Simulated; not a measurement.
Start from V in the bcc (W type) structure (space group Im-3m, No. 229).

```
V
1.0
   -1.49857     1.49857     1.49857
    1.49857    -1.49857     1.49857
    1.49857     1.49857    -1.49857
V
1
Direct
  0.00000   0.00000   0.00000
```

Cartesian axes are those of the cell as printed.

All numbers come from PBE, scalar-relativistic without spin-orbit coupling.

Base values:

The shortest interatomic distance is 2.596 Å.

Now apply this change: a free-standing slab of 3 layers (3 atoms, 1 a layer) is cut normal to [110], with 15 Å of vacuum and the in-plane cell held at bulk.

Estimate the effect on the change of the spacing d12 from its bulk value of 2.119 Å, excess energy per area of both faces and shortest interatomic distance.

The change of the spacing d12 from its bulk value of 2.119 Å is -4.1 %; the excess energy per area of both faces (slab less bulk energy over the cell's area: twice a surface energy) is 4.9 J/m² (uncertain by up to 0.08 J/m²); the shortest interatomic distance decreases by 0.070 Å (2.596 Å → 2.526 Å).

Slab and bulk use different k-meshes, which limits the precision of the excess energy. Stability against distortions was not tested. Seeded moments were not kept for the base. The final runs are not spin-polarised.
